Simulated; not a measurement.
Step 2 of the relaxation of Cl on the F site in rock-salt LiF, charge +1: positions (Å) and forces (eV/Å). These are PBE, PAW (plane waves to 420 eV) values and carry that method's errors. 2×2×2 shifted k-points, spin-polarised from a moment of 1 μB. The relaxation began from the geometry relaxed at the charge before, with small random moves.

```
64
Lattice="8.1365 0.0000 0.0000 0.0000 8.1365 0.0000 0.0000 0.0000 8.1365" Properties=species:S:1:pos:R:3:forces:R:3 pbc="T T T"
Li    -0.0245     0.0028    -0.1943    0.0116    0.0000   -0.4629
Li     0.0132     2.2361     1.9963   -0.0017    0.3815    0.0549
Li     2.2310     0.0203     2.0550    0.3945   -0.0278   -0.0287
Li     2.0450     2.0623    -0.0134    0.0782    0.0157   -0.0339
Cl    -0.0096     0.0061     2.0133    0.0831   -0.0260    0.2118
F     -0.0040     2.0867    -0.0248   -0.0040   -0.2050    0.0491
F      2.1017    -0.0045    -0.0281   -0.2800    0.0374    0.0854
F      2.0608     2.0746     2.0398   -0.0787   -0.1225   -0.0100
Li     0.0090    -0.0143     4.2953   -0.0155    0.0132    0.1015
Li     0.0006     2.0848     6.0891   -0.0072    0.0156    0.0756
Li     2.0872     0.0057     6.1122    0.0133    0.0001   -0.0036
Li     2.0275     2.0192     4.0750    0.0947    0.1430    0.0613
F     -0.0017     0.0013     6.1031    0.0144   -0.0168    0.1413
F     -0.0064     2.0675     4.1280    0.0119   -0.1290   -0.1953
F      2.0726     0.0126     4.0941   -0.1518   -0.0610   -0.0394
F      2.0379     2.0395     6.1108   -0.0422   -0.0613   -0.0209
Li     0.0044     4.0760    -0.0495   -0.0122   -0.0177    0.0093
Li    -0.0089     5.9081     2.0308    0.0312   -0.4252    0.0043
Li     2.0814     4.0773     2.0381   -0.0040   -0.0277    0.0015
Li     2.0476     6.1126    -0.0112    0.0661   -0.1111   -0.0273
F     -0.0017     4.0640     2.0376   -0.0097    0.0670    0.0151
F     -0.0025     6.0429    -0.0420   -0.0007    0.2434    0.1445
F      2.0401     4.0554    -0.0039   -0.0303    0.0488    0.0238
F      2.0683     6.0568     2.0173   -0.1371    0.1743    0.0699
Li     0.0024     4.0721     4.1182    0.0028   -0.0189   -0.0211
Li    -0.0057     6.0458     6.1152   -0.0232   -0.0022   -0.0192
Li     2.0491     4.0711     6.1031    0.0440   -0.0188    0.0033
Li     2.0195     6.0891     4.1033    0.1384   -0.0571   -0.0201
F     -0.0034     4.0685     6.1055    0.0082   -0.0002   -0.0212
F      0.0221     6.0639     4.1037   -0.0924    0.1560   -0.1061
F      2.0391     4.0699     4.0767   -0.0428   -0.0130   -0.0226
F      2.0413     6.0956     6.1077   -0.0626    0.0681   -0.0111
Li     4.0694     0.0046    -0.0434    0.0054   -0.0065    0.0297
Li     4.0800     2.0848     2.0412   -0.0553   -0.0178    0.0019
Li     5.9110    -0.0120     2.0636   -0.5000    0.0230   -0.0368
Li     6.0777     2.0664     0.0003   -0.0427    0.0109   -0.0828
F      4.0675     0.0005     2.0424    0.0289    0.0048    0.0056
F      4.0734     2.0419    -0.0001   -0.0245   -0.0238    0.0263
F      6.0375    -0.0130    -0.0381    0.2548    0.0567    0.1289
F      6.0578     2.0895     2.0310    0.1743   -0.2169    0.0333
Li     4.0712    -0.0009     4.1188   -0.0208    0.0112   -0.0150
Li     4.0668     2.0504     6.1009    0.0050    0.0328   -0.0015
Li     6.0509     0.0019     6.1122   -0.0245   -0.0170   -0.0223
Li     6.1111     2.0653     4.0899   -0.0986    0.0064    0.0299
F      4.0665    -0.0023     6.1028   -0.0064    0.0157   -0.0212
F      4.0717     2.0362     4.0769   -0.0010   -0.0262   -0.0357
F      6.0591    -0.0195     4.0916    0.1787    0.0566   -0.0690
F      6.0960     2.0352     6.1039    0.0453   -0.0376    0.0069
Li     4.0698     4.0707    -0.0169   -0.0137    0.0031   -0.0247
Li     4.0734     6.0481     2.0374   -0.0638    0.0285   -0.0117
Li     6.0541     4.0528     2.0355    0.0119    0.0596    0.0008
Li     6.0837     6.1011     0.0264   -0.0675   -0.0952   -0.1606
F      4.0693     4.0685     2.0410   -0.0159   -0.0054   -0.0048
F      4.0651     6.0887    -0.0076    0.0020    0.0376    0.0486
F      6.0930     4.0660     0.0003    0.0372    0.0156    0.0191
F      6.0513     6.0637     2.0209    0.1806    0.1059    0.0837
Li     4.0674     4.0682     4.0854   -0.0192   -0.0130    0.0362
Li     4.0710     6.0905     6.1054    0.0113   -0.0450    0.0098
Li     6.0858     4.0740     6.1032   -0.0339    0.0106    0.0164
Li     6.0682     6.1020     4.0660   -0.0031   -0.1019    0.1051
F      4.0720     4.0651     6.1045   -0.0136    0.0057   -0.0118
F      4.0687     6.0960     4.0772   -0.0317    0.0355   -0.0471
F      6.0992     4.0683     4.0735    0.0404    0.0308   -0.0283
F      6.0937     6.0999     6.1037    0.0642    0.0323   -0.0187
```

The cell's energy here lies 0.16 eV above the relaxed end, reached after 23 steps.
